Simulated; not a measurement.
Input of the mobility step, PBE, finite-displacement electron-phonon coupling, linearised Boltzmann equation run with an electronic-structure code, C (Fd-3m). Condition of this run: hydrostatic pressure 10 GPa (the target of the relaxation).

Input:
```
crystal:
  lattice:
    - [0.0, 1.7726438222, 1.7726438222]
    - [1.7726438222, 0.0, 1.7726438222]
    - [1.7726438222, 1.7726438222, 0.0]
  atoms:
    - { symbol: C, position: [0.0, 0.0, 0.0] }
    - { symbol: C, position: [0.25, 0.25, 0.25] }
kpoints:
  mp_grid: { grid: [8, 8, 8] }
hamiltonian:
  xc: pbe
  pseudopotentials: { kind: paw }
scf:
  occupations: { method: fixed }
phonons:
  supercell: [4, 4, 4]
  carrier_mobility: { temperatures: [150, 200, 250, 300, 350, 400, 500, 600] }
```

An excerpt of its output:

```
--- Carrier mobility (electrons): potentials and phonons of a 4×4×4 supercell ---
  scattering by the run's harmonic phonons alone; scattering by impurities, by other carriers and their screening is left out, and so is spin–orbit coupling
  band edge at 17.8217 eV
  valley at (0.0000 0.3667 0.3667), 6 points alike, 0.00 meV above the edge
  a displaced site's charge and quadrupole, each over the dielectric constant: up to 0.000 e and 0.220 e·Å; the charges' sum missed by 0.134 e
  the run chose the mesh 120×120×120 (1.4 steps from a valley's bottom to the thermal energy of 150 K, as the couplings on a denser one leave too little of the memory); type phonons.carrier_mobility.mesh for another
  mobility, cm²/(V·s), of a tensor a third of its trace; what the velocities' spread within the cells of the mesh adds; mean energy transported, in kT; Lorenz number, in (k/e)²:
           mesh  steps/k_T     T (K)         cm⁻³     solution         MRTA        SERTA  in cells    energy    Lorenz
    120×120×120       1.44    150.00          few     5.4627e3     5.4109e3     5.2728e3    8.21 %     1.960     1.904
    120×120×120       1.66    200.00          few     3.3992e3     3.3835e3     3.2959e3    6.21 %     1.959     1.850
    120×120×120       1.86    250.00          few     2.3083e3     2.2994e3     2.2418e3    4.96 %     1.944     1.729
    120×120×120       2.03    300.00          few     1.6287e3     1.6226e3     1.5847e3    4.10 %     1.918     1.574
    120×120×120       2.20    350.00          few     1.1746e3     1.1701e3     1.1454e3    3.49 %     1.884     1.419
    120×120×120       2.35    400.00          few     8.6376e2     8.6038e2     8.4420e2    3.05 %     1.844     1.289
    120×120×120       2.62    500.00          few     4.9651e2     4.9457e2     4.8742e2    2.47 %     1.765     1.126
    120×120×120       2.87    600.00          few     3.0966e2     3.0854e2     3.0510e2    2.11 %     1.700     1.072
       60×60×60       0.72    150.00          few     5.9361e3     5.8801e3     5.8560e3   32.05 %     1.863     1.886
       60×60×60       0.83    200.00          few     3.5826e3     3.5642e3     3.5423e3   24.86 %     1.893     1.854
       60×60×60       0.93    250.00          few     2.3883e3     2.3780e3     2.3604e3   20.03 %     1.900     1.740
       60×60×60       1.02    300.00          few     1.6646e3     1.6578e3     1.6447e3   16.59 %     1.890     1.583
       60×60×60       1.10    350.00          few     1.1913e3     1.1864e3     1.1771e3   14.10 %     1.866     1.426
       60×60×60       1.17    400.00          few     8.7163e2     8.6803e2     8.6158e2   12.28 %     1.833     1.294
       60×60×60       1.31    500.00          few     4.9847e2     4.9646e2     4.9348e2    9.90 %     1.760     1.127
       60×60×60       1.44    600.00          few     3.1018e2     3.0903e2     3.0761e2    8.41 %     1.697     1.073
  SERTA leaves out what is scattered into a state
  not converged in the mesh: from the mesh of half the divisions the mobility moves by up to 8.67 %; 8.2 % of it stand in the velocities' spread within the cells; MRTA moves by up to 8.67 %; SERTA moves by up to 11.06 % and is not to be used
  the changes of the potential over all sites missed a rigid shift's by 0.01 % (the site terms' by 0.51 %)
  the long waves of the potentials, up to 0.767 1/Å, are read off 3 elongated supercells
  the phonons are corrected at the wavevectors of the elongated supercells: the repeat alone misses a frequency there by up to 2.81 %, and what leaves one of them out by up to 1.64 %
```

Scattering by harmonic phonons alone: no impurities, screening or carrier-carrier scattering, bands fixed at 0 K. From a coarser fine mesh the mobilities move by up to 8.67 %, the most at 150 K. The mesh was bound by memory.
